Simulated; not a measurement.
We look at the formation energy of GaSi2P (Pmn2₁) from the elements. Reaction: P (black phosphorus) + Ga (Cmce) + 2 Si (diamond) → GaSi2P (Pmn2₁). Negative: the products are lower in energy. The value is per atom of the solid.

GaSi2P (Pmn2₁), 8 atoms in the cell; this is a structure built by hand that this text hasn't matched to a measured one, k-point mesh 10×6×6 on the run's own vectors.
```
CELL_PARAMETERS angstrom
     -3.83533     0.00000     0.00000
      0.00000     0.00000    -5.44233
      0.00000    -7.67509     0.00000
ATOMIC_POSITIONS crystal
  Ga 0.00000 0.98971 0.13187
  P  0.50000 0.73324 0.12463
  Ga 0.50000 0.48971 0.86813
  P  0.00000 0.23324 0.87537
  Si 0.00000 0.01238 0.62491
  Si 0.50000 0.76468 0.62234
  Si 0.50000 0.51238 0.37509
  Si 0.00000 0.26468 0.37766
```

P (black phosphorus, Cmce), 4 atoms in the cell, k-point mesh 10×8×10 on the run's own vectors. Conventional cell: a = 3.323 Å, b = 10.194 Å, c = 4.161 Å, α = β = γ = 90.00°.

Ga (Cmce), 4 atoms in the cell, k-point mesh 16×16×14 on the run's own vectors. Conventional cell: a = 4.5119 Å, b = 7.6295 Å, c = 4.5072 Å, α = 90.00°, β = 90.00°, γ = 90.00°.

Si (diamond, Fd-3m), 2 atoms in the cell, k-point mesh 10×10×10 on the run's own vectors. Conventional cell: a = b = c = 5.421 Å, α = β = γ = 90.00°.

Plane-wave PAW calculations with the program, its default PAW set, cutoff 420 eV, 500 eV for r2SCAN. The structures are at rest with PBE+D3(BJ); other levels are single points on them. HSE06 runs on coarser k-point meshes, mended by the PBE difference between the two meshes. Some cells are metallic or hold partly filled levels, where a hybrid on a coarse mesh is less sure. Neutral cells; Fermi-Dirac smearing of at most 0.10 eV in the solids, energies taken to zero width. The lattices are those relaxed with PBE+D3(BJ), so at other levels the solids can be strained, which adds to the spread. A dispersion term (D3(BJ), or D4 for r2SCAN) was computed beside these levels and is taken off wherever the name lacks it. Static lattices, no vibrational contributions. No structure search was made; lower ones may exist.

Predict the value from PBE.

-0.20 eV/atom, for P (black phosphorus) + Ga (Cmce) + 2 Si (diamond) → GaSi2P (Pmn2₁).

List the value at the remaining levels and say how far they part.


```
Level      value (eV/atom)  less PBE
---------  ---------------  --------
r2SCAN               -0.24     -0.04
r2SCAN+D4            -0.24     -0.04
HSE06                -0.24     -0.04
```

The levels shown span 0.04 eV/atom, from r2SCAN (-0.24) to PBE (-0.20).
